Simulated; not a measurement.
Model: beta-cristobalite SiO2(100) with geminal silanols, 2x2 cell, lowest Si atoms H-capped and held; cell 10.3 x 10.3 Å; in-plane lattice constant set by hand; about 5 Å thick over the host's atoms, 20 atoms held. Calculation: PBE-D3(BJ) (plane waves to 420 eV, PAW). Sampling: 1x1x1 k points. The slab states were run without spin polarisation. Results hold for this slab, coverage and mesh. No zero-point or entropy terms are included. Each state was relaxed from one prepared geometry.

One HCl a cell is brought to H2O placed on the surface. Relaxed result near the molecule:

```
atom    x (Å)   y (Å)  z (Å)
------  -----  ------  -----
Si(2)   5.300  10.671  5.744
Si(3)   5.249   5.574  5.742
O(19)   5.737   6.860  4.859
O(44)   4.136  10.883  6.876
H(45)   3.183  10.782  6.635
O(46)   6.684  10.242  6.539
H(47)   6.539   9.432  7.070
H(49)   6.371   5.376  7.689
O(50)   3.975   6.075  6.642
H(51)   3.058   5.703  6.573
O(v0)   4.954   8.302  7.934
H(v1)   4.409   7.639  7.439
H(v2)   4.452   9.145  7.942
Cl(a0)  6.169   6.309  9.728
H(a1)   5.587   7.339  9.082
```

Task: What is the adsorption energy against the free HCl and the slab before, and how much of it is dispersion?

Result: -0.45 eV (negative: bound); the D3 term gives -0.12 eV of it. Its closest contacts to the rest of the cell: H(a1)...O(v0) 1.63 Å, H(a1)...H(v1) 2.04 Å, Cl(a0)...H(49) 2.25 Å.

The cristobalite slab is an idealised model of a hydroxylated silica surface, not a relaxed bulk phase.
